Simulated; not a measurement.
System: CdCO3 (R-3c, No. 167). Method: PBE-D4 (PAW).

Settings: plane-wave cutoff 500 eV, scalar-relativistic PAW data made under PBE.

Computed at the level's own relaxed cell.

Q: Estimate the equilibrium volume per atom, lattice parameter a and c axis length that the calculation returns.

A: 
- equilibrium volume per atom = 11.67 Å³/atom
- lattice parameter a = 4.980 Å
- c axis length = 16.301 Å

Computed values are for the static lattice.

Cost on a shared machine: very roughly 3.0 core-minutes.

The program is a code for electronic structure.
